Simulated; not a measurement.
# The (20-21) surface of MgB2 in its 1x1 cell (cut with top plane B + Mg, bottom plane B + Mg), outermost plane spacing 0.21 Å in the ideal cut

Calculation: PBE (plane waves to 420 eV, PAW).

Slab: 27 atoms, B18Mg9, 10.4 Å thick at the start (thin: gaps and levels are the slab's own); k 12x5x1, smearing 0.1 eV, dipole-corrected; all atoms relaxed; held to the part of the start's symmetry that mesh and held atoms allow; no spin, no spin-orbit, no U.

```json
{
  "surface energy (mean of both faces)": "2.85 J/m²",
  "surface_energy_before_relaxation": "3.49 J/m²",
  "work_function_of_the_top_face": "4.51 eV",
  "energy_released_by_relaxation": "1.86 eV",
  "cost": "about 9 core-minutes (a rough figure)"
}
```
